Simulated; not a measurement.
## Response to strain in BaTiO3

The reference is BaTiO$_{3}$ (space group R3m, No. 160).

```
BaTiO3
1.0
    2.86375     1.65338     2.35702
   -2.86375     1.65338     2.35702
    0.00000    -3.30677     2.35702
Ba Ti O
1 1 3
Direct
  0.00352   0.00352   0.00352
  0.51781   0.51781   0.51781
  0.48682   0.97611   0.48682
  0.48682   0.48682   0.97611
  0.97611   0.48682   0.48682
```

Cartesian axes are those of the cell as printed.

Strains are applied to the cell and any free atomic positions relax; under biaxial strain the out-of-plane vector relaxes too.

Computed with PBE, scalar-relativistic without spin-orbit coupling, earlier PAW set.

Notes on the quantities. pressure: mean of the normal stresses, compression positive; band gap: an upper bound: an edge found on the path is not a true extremum; the base alone; energy relative to the base: free energy F.

| variant | largest internal atomic displacement | pressure | volume per atom | band gap | energy relative to the base |
|---|---|---|---|---|---|
| base | – | 0.00 GPa | 13.39 Å³ | 2.63 eV | 0 meV/atom |
| biaxial strain −0.66 %, plane normal [001], relaxed out of plane | – | (withheld) | (withheld) | 2.60 eV | (withheld) |
| isotropic strain +1.05 % | 0.024 Å | -2.70 GPa | 13.82 Å³ | 2.78 eV | +3.7 meV/atom |
| isotropic strain +1.13 % | 0.026 Å | -2.88 GPa | 13.85 Å³ | 2.79 eV | +4.3 meV/atom |
| uniaxial strain ε_xx = +5.80 % | 0.058 Å | -4.46 GPa | 14.17 Å³ | 2.69 eV | +26 meV/atom |

Complete the table.


- biaxial strain −0.66 %, plane normal [001], relaxed out of plane, pressure: 1.27 GPa
- biaxial strain −0.66 %, plane normal [001], relaxed out of plane, volume per atom: 13.24 Å³
- biaxial strain −0.66 %, plane normal [001], relaxed out of plane, energy relative to the base: +1.0 meV/atom

Stability against distortions was not tested. The final runs are not spin-polarised. This is not the structure that BaTiO3 has at room temperature and ambient pressure.
